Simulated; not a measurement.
# Mg2Sn: strain along the normal

Mg2Sn (antifluorite, Fm-3m, 26.406 Å³/atom and stress up to 0.01 GPa in the relaxed cell) under an equal strain ε in the (111) plane with the normal axis free, as in a coherent film. PBE in a plane-wave DFT program (PAW, default set), 420 eV, 15×15×15 Γ-centred mesh, Fermi-Dirac smearing 0.10 eV; ions are relaxed, or left where forces stay under 0.02 eV/Å, within the symmetry of each cell.

Here s stands for strain and y for normal strain.

| strain (%) | normal strain (%) |
|---|---|
| -2.50 | ? |
| -1.25 | 0.66 |
| -0.83 | 0.44 |
| -0.42 | 0.23 |
| 0.00 | 0.00 |
| 0.42 | -0.22 |
| 0.83 | -0.43 |
| 1.25 | -0.64 |

Question: Fit y against s with a straight line, and predict the withheld value at s = -2.50.

Answer: Means: s 0, y 0.006. About the means, the sum of products is -2.5361 and the sum of squares of s is 4.8556; the slope is their ratio. Least squares gives y = 0.006 - 0.5223·s. Residuals (row less fit): 0.001, 0.000, 0.005, -0.006, -0.007, -0.002, 0.007; standard error 0.006 (degrees of freedom: 5). The slope, -0.522 ± 0.003, is the elastic response of the normal axis. At the withheld row, y = 0.006 - 0.5223 × (-2.50) = 1.312%. The calculation gives 1.35%, 0.038% above the prediction (1.9 % of the range of y, the withheld value included). The row lies outside the fitted rows, so this is an extrapolation. The scatter of the fitted rows lies at the last printed digit.

A polynomial of degree 2 through the 12 other runs of the series gives 1.35 there, so most of the miss is curvature that the fit leaves out. This level leaves no gap over 0.05 eV at strain -2.50, -1.25, -0.83, -0.42, 0.00, 0.42, 0.83, 1.25 %. Rows are the converged runs of the series near zero and its far end; series whose fitted rows scatter by over a few per cent of the range, as at a crossing or softening among them, aren't shown in this form, nor equations of state whose B0' disagrees with the runs' pressures. Most that stay on the fit to the last digits aren't either.
